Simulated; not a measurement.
## ZnSe (model structure, within 0.1 Å of Fm-3m, No. 225, 8 atoms in the cell)

Method: PBE-D3(BJ) (plane waves, PAW).

Run with plane-wave cutoff 500 eV, 4×12×10 k mesh (along the axes of the cell as run), Fermi–Dirac smearing 0.05 eV, scalar-relativistic PAW data made under PBE.

Cell (relaxed at this level):

```cif
data_Se4Zn4
_chemical_formula_sum 'Zn4 Se4'
_space_group_name_H-M_alt 'P 1'
_space_group_IT_number 1
_cell_length_a 10.59272
_cell_length_b 3.73736
_cell_length_c 3.73539
_cell_angle_alpha 90.000
_cell_angle_beta 90.000
_cell_angle_gamma 90.000
loop_
_space_group_symop_operation_xyz
  'x, y, z'
loop_
_atom_site_label
_atom_site_type_symbol
_atom_site_fract_x
_atom_site_fract_y
_atom_site_fract_z
_atom_site_occupancy
Zn1 Zn 0.12500 0.25000 0.25003 1
Zn2 Zn 0.37500 0.75000 0.75003 1
Zn3 Zn 0.87500 0.75000 0.74997 1
Zn4 Zn 0.62500 0.25000 0.24997 1
Se1 Se 0.87500 0.25000 0.25000 1
Se2 Se 0.62500 0.75000 0.75000 1
Se3 Se 0.12500 0.75000 0.75000 1
Se4 Se 0.37500 0.25000 0.25000 1
```

- band gap: none

Spin–orbit coupling is not included.

The computed numbers hold no vibrational or temperature effects.

The result took about 3 core-minutes (a rough figure).

A model structure was made by putting elements into a prototype or built by hand; it is no filed structure, need not be a known phase, and can be a saddle point held by its symmetry.

The program is a first-principles code.
